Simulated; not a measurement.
We look at the formation energy of Sn3C14 (P6/m) from the elements. Reaction: 3 Sn (white tin) + 14 C (graphite) → Sn3C14 (P6/m). A negative value means that the right-hand side lies lower. The value is per atom of the solid.

Sn3C14 (P6/m), 17 atoms in the cell; this is a structure built by hand that this text hasn't matched to a measured one, k-point mesh 6×6×5 on the run's own vectors.
```yaml
crystal:
  lattice:
    - [6.49877, 0.00000, 0.00000]
    - [-3.24938, 5.62810, 0.00000]
    - [0.00000, 0.00000, 7.11435]
  atoms:
    - { symbol: C, position: [0.19015, 0.23778, 0.00000] }
    - { symbol: C, position: [0.23778, 0.04764, 0.00000] }
    - { symbol: C, position: [0.33333, 0.66667, 0.00000] }
    - { symbol: C, position: [0.38073, 0.47613, 0.00000] }
    - { symbol: C, position: [0.47613, 0.09540, 0.00000] }
    - { symbol: C, position: [0.52387, 0.90460, 0.00000] }
    - { symbol: C, position: [0.61927, 0.52387, 0.00000] }
    - { symbol: C, position: [0.66667, 0.33333, 0.00000] }
    - { symbol: C, position: [0.76222, 0.95236, 0.00000] }
    - { symbol: C, position: [0.80985, 0.76222, 0.00000] }
    - { symbol: C, position: [0.90460, 0.38073, 0.00000] }
    - { symbol: C, position: [0.95236, 0.19015, 0.00000] }
    - { symbol: C, position: [0.04764, 0.80985, 0.00000] }
    - { symbol: C, position: [0.09540, 0.61927, 0.00000] }
    - { symbol: Sn, position: [0.50000, 0.00000, 0.50000] }
    - { symbol: Sn, position: [0.00000, 0.50000, 0.50000] }
    - { symbol: Sn, position: [0.50000, 0.50000, 0.50000] }
```

Sn (white tin, I4₁/amd), 2 atoms in the cell, k-point mesh 22×22×22 on the run's own vectors. Conventional cell: a = b = 5.8626 Å, c = 3.1683 Å, α = β = γ = 90.00°.

C (graphite, P6₃/mmc), 4 atoms in the cell, k-point mesh 18×18×6 on the run's own vectors. Conventional cell: a = 2.465 Å, b = 2.465 Å, c = 6.742 Å, α = 90.00°, β = 90.00°, γ = 120.00°.

All numbers come from an electronic-structure code, plane waves with PAW, the program's default PAW set, cutoff 420 eV, 500 eV for r2SCAN. The structures are at rest with PBE+D3(BJ); other levels are single points on them. Neutral cells; Fermi-Dirac smearing of at most 0.10 eV in the solids, energies taken to zero width. The lattices are those relaxed with PBE+D3(BJ), so at other levels the solids can be strained, which adds to the spread. Larger cells are relaxed on a coarser mesh till forces fall under 0.03 eV/Å, which some starts already meet. A dispersion term (D3(BJ), or D4 for r2SCAN) was computed beside these levels and is taken off wherever the name lacks it. Nuclei at rest; no vibrational terms. No structure search was made; lower ones may exist. Spin-orbit coupling is left out.

### Question
Predict the value from r2SCAN.

### Answer
0.18 eV/atom, for 3 Sn (white tin) + 14 C (graphite) → Sn3C14 (P6/m).

### Question
How does the value move with the functional?

### Answer
```tsv
Functional	value (eV/atom)	less r2SCAN
PBE	0.15	-0.03
```

The levels span 0.03 eV/atom, from PBE (0.15) to r2SCAN (0.18).
